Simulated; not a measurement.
Step 3 of a relaxation of a melt-quenched model of amorphous hafnium silicate (Si₁₂Hf₈O₄₀). It is a model cell: composition and starting density were chosen by hand, and all elements were melted together.

```
Hf2O10Si3
1.0
    9.55206    -0.00522    -0.05712
   -0.00522     9.43354     0.04993
   -0.05712     0.04993     9.34012
Si Hf O
12 8 40
Direct
  0.76095   0.67760   0.63451
  0.85256   0.35228   0.69477
  0.09928   0.01691   0.83710
  0.66736   0.89501   0.07790
  0.94456   0.57451   0.87314
  0.85503   0.64890   0.17046
  0.01943   0.74718   0.42661
  0.29735   0.58099   0.37692
  0.22329   0.70974   0.84006
  0.79122   0.08918   0.31181
  0.37642   0.14922   0.74775
  0.67588   0.38751   0.24832
  0.47483   0.83556   0.58984
  0.55265   0.43381   0.61487
  0.41534   0.43663   0.98124
  0.40365   0.92232   0.24985
  0.72980   0.03609   0.74763
  0.36389   0.27801   0.38569
  0.02103   0.09400   0.51665
  0.14376   0.10511   0.18076
  0.95327   0.01943   0.73766
  0.77096   0.48487   0.61245
  0.95981   0.59529   0.04525
  0.37073   0.24399   0.89210
  0.93937   0.76002   0.27049
  0.81738   0.67078   0.80378
  0.35847   0.48311   0.51046
  0.71081   0.25077   0.71463
  0.57752   0.41771   0.10985
  0.35907   0.14874   0.20837
  0.97515   0.28475   0.60391
  0.39075   0.72914   0.36737
  0.75858   0.23805   0.22952
  0.73684   0.99095   0.95260
  0.21430   0.08371   0.71800
  0.49905   0.88382   0.06595
  0.13448   0.62048   0.40704
  0.72785   0.73518   0.09222
  0.09022   0.60956   0.78937
  0.51726   0.48406   0.81112
  0.08693   0.11673   0.97641
  0.20542   0.91461   0.19759
  0.79067   0.51607   0.26420
  0.57960   0.35606   0.39115
  0.31154   0.45633   0.25080
  0.95996   0.07149   0.28445
  0.45036   0.99344   0.44808
  0.32595   0.75259   0.70734
  0.16831   0.19933   0.39700
  0.30322   0.61708   0.96465
  0.68948   0.85215   0.65184
  0.68848   0.96936   0.23988
  0.49581   0.02049   0.74306
  0.89333   0.70691   0.53305
  0.59489   0.64727   0.56579
  0.41546   0.24831   0.60727
  0.90773   0.40625   0.85062
  0.14953   0.86010   0.88927
  0.80002   0.07747   0.48721
  0.08827   0.89291   0.48585
```

All values below come from PBE, scalar-relativistic without spin-orbit coupling (plane waves to 420 eV, PAW). Sampling: the zone centre alone; Fermi-Dirac width 0.02 eV; no spin polarisation.

### Question
Give the forces on the atoms.

### Answer

```json
[
 {"atom": "Si1", "Fx": "-0.02", "Fy": "0.01", "Fz": "-0.06"},
 {"atom": "Si2", "Fx": "0.04", "Fy": "-0.04", "Fz": "-0.05"},
 {"atom": "Si3", "Fx": "-0.05", "Fy": "-0.06", "Fz": "0.08"},
 {"atom": "Si4", "Fx": "-0.04", "Fy": "-0.02", "Fz": "0.17"},
 {"atom": "Si5", "Fx": "-0.01", "Fy": "-0.01", "Fz": "-0.07"},
 {"atom": "Si6", "Fx": "0.02", "Fy": "0.06", "Fz": "0.04"},
 {"atom": "Si7", "Fx": "0.06", "Fy": "0.15", "Fz": "0.08"},
 {"atom": "Si8", "Fx": "-0.03", "Fy": "-0.04", "Fz": "-0.08"},
 {"atom": "Si9", "Fx": "-0.01", "Fy": "-0.03", "Fz": "-0.13"},
 {"atom": "Si10", "Fx": "0.03", "Fy": "-0.05", "Fz": "-0.02"},
 {"atom": "Si11", "Fx": "-0.02", "Fy": "0.03", "Fz": "-0.07"},
 {"atom": "Si12", "Fx": "0.04", "Fy": "-0.04", "Fz": "0.00"},
 {"atom": "Hf13", "Fx": "0.02", "Fy": "0.06", "Fz": "0.01"},
 {"atom": "Hf14", "Fx": "0.02", "Fy": "-0.08", "Fz": "-0.19"},
 {"atom": "Hf15", "Fx": "0.04", "Fy": "0.03", "Fz": "-0.13"},
 {"atom": "Hf16", "Fx": "-0.07", "Fy": "0.00", "Fz": "-0.01"},
 {"atom": "Hf17", "Fx": "0.03", "Fy": "-0.04", "Fz": "-0.07"},
 {"atom": "Hf18", "Fx": "-0.01", "Fy": "0.27", "Fz": "-0.03"},
 {"atom": "Hf19", "Fx": "-0.04", "Fy": "-0.05", "Fz": "0.00"},
 {"atom": "Hf20", "Fx": "0.11", "Fy": "-0.11", "Fz": "0.03"},
 {"atom": "O21", "Fx": "0.00", "Fy": "0.04", "Fz": "0.05"},
 {"atom": "O22", "Fx": "-0.06", "Fy": "-0.02", "Fz": "0.03"},
 {"atom": "O23", "Fx": "-0.05", "Fy": "-0.03", "Fz": "0.02"},
 {"atom": "O24", "Fx": "0.02", "Fy": "0.09", "Fz": "0.04"},
 {"atom": "O25", "Fx": "0.03", "Fy": "-0.05", "Fz": "-0.12"},
 {"atom": "O26", "Fx": "0.00", "Fy": "0.00", "Fz": "0.07"},
 {"atom": "O27", "Fx": "0.09", "Fy": "-0.01", "Fz": "0.05"},
 {"atom": "O28", "Fx": "-0.05", "Fy": "-0.03", "Fz": "0.00"},
 {"atom": "O29", "Fx": "-0.12", "Fy": "0.01", "Fz": "0.05"},
 {"atom": "O30", "Fx": "0.00", "Fy": "0.01", "Fz": "0.05"},
 {"atom": "O31", "Fx": "0.02", "Fy": "-0.07", "Fz": "-0.03"},
 {"atom": "O32", "Fx": "0.02", "Fy": "0.09", "Fz": "-0.01"},
 {"atom": "O33", "Fx": "-0.02", "Fy": "0.01", "Fz": "0.09"},
 {"atom": "O34", "Fx": "0.05", "Fy": "0.01", "Fz": "-0.09"},
 {"atom": "O35", "Fx": "-0.01", "Fy": "0.00", "Fz": "0.03"},
 {"atom": "O36", "Fx": "-0.05", "Fy": "0.01", "Fz": "0.13"},
 {"atom": "O37", "Fx": "0.09", "Fy": "0.03", "Fz": "0.06"},
 {"atom": "O38", "Fx": "0.00", "Fy": "0.03", "Fz": "-0.05"},
 {"atom": "O39", "Fx": "-0.03", "Fy": "0.06", "Fz": "0.14"},
 {"atom": "O40", "Fx": "-0.06", "Fy": "-0.04", "Fz": "0.11"},
 {"atom": "O41", "Fx": "-0.04", "Fy": "0.05", "Fz": "-0.10"},
 {"atom": "O42", "Fx": "-0.04", "Fy": "0.00", "Fz": "0.01"},
 {"atom": "O43", "Fx": "-0.04", "Fy": "0.01", "Fz": "-0.06"},
 {"atom": "O44", "Fx": "-0.09", "Fy": "0.00", "Fz": "0.03"},
 {"atom": "O45", "Fx": "0.04", "Fy": "-0.12", "Fz": "0.14"},
 {"atom": "O46", "Fx": "0.00", "Fy": "0.05", "Fz": "0.03"},
 {"atom": "O47", "Fx": "-0.01", "Fy": "-0.13", "Fz": "-0.05"},
 {"atom": "O48", "Fx": "0.06", "Fy": "0.01", "Fz": "-0.05"},
 {"atom": "O49", "Fx": "0.07", "Fy": "-0.02", "Fz": "0.03"},
 {"atom": "O50", "Fx": "0.05", "Fy": "-0.07", "Fz": "-0.02"},
 {"atom": "O51", "Fx": "-0.03", "Fy": "0.07", "Fz": "0.02"},
 {"atom": "O52", "Fx": "0.00", "Fy": "0.00", "Fz": "-0.05"},
 {"atom": "O53", "Fx": "0.07", "Fy": "-0.10", "Fz": "-0.01"},
 {"atom": "O54", "Fx": "-0.04", "Fy": "0.03", "Fz": "-0.02"},
 {"atom": "O55", "Fx": "-0.07", "Fy": "0.02", "Fz": "0.06"},
 {"atom": "O56", "Fx": "0.04", "Fy": "-0.03", "Fz": "0.00"},
 {"atom": "O57", "Fx": "0.06", "Fy": "0.05", "Fz": "-0.04"},
 {"atom": "O58", "Fx": "0.04", "Fy": "0.02", "Fz": "0.01"},
 {"atom": "O59", "Fx": "-0.02", "Fy": "0.02", "Fz": "-0.04"},
 {"atom": "O60", "Fx": "-0.06", "Fy": "-0.02", "Fz": "0.00"}
]
```
(forces in eV/Å)
